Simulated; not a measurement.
**A computed series for Ba: alloy series**

Consider Ba in the bcc (W type) structure (space group Im-3m, No. 229).

Ba is taken in the cubic space group Im-3m (No. 229), the bcc (W type) structure, Pearson symbol cI2. Lattice parameters: a = b = c = 5.0687 Å, α = β = γ = 90.00°. Ba on 2a is coordinated by 8 Ba at 4.390 Å and 6 Ba at 5.069 Å. (Neighbours: up to the widest gap in distance over summed covalent radii, below 1.35, at either atom.)
(The calculation used a cell of 1 atom; values per cell refer to that cell.)

The other end (x = 1) is Ca in the bcc (W type) structure (space group Im-3m, No. 229; a model cell): 43.32 Å³/atom, gap zero; this end may not be an ambient phase.

Ca replaces a fraction x of Ba; each row is one arrangement (x, atoms in the cell, starting space group or random), fully relaxed.

The values are results of an electronic-structure code, r2SCAN, PAW, cutoff 500 eV, no spin-orbit coupling, not measurements.

```
Ca fraction x           volume per atom (Å³/atom)
----------------------  -------------------------
0                                          65.114
0.25 (Fm-3m, 4 atoms)                      59.002
0.333 (P-3m1, 3 atoms)                          ?
0.5 (P2_1/m, 4 atoms)                      53.946
0.5 (Cmmm, 2 atoms)                        54.507
1                                          43.318
```

Fit V(x) = (1 − x) V(0) + x V(1) − b x(1 − x) with the ends held (b = 0 is Vegard's rule) to the rows shown and predict the withheld row.

Least squares on the printed values gives b = 0.74 Å³/atom, against 57.856 Å³/atom from the straight line alone (largest residual 0.524 Å³/atom); this predicts 57.691 Å³/atom, and the run gives 55.872 Å³/atom, 1.819 lower.

These are small ordered cells, not random alloys; other orderings at the same x differ. Stability against distortions was not tested. Under x(Ca) = 0.5, 2 atoms, Cmmm the cell changed shape so far that it is another structure. This is not the structure that Ca has at room temperature and ambient pressure.
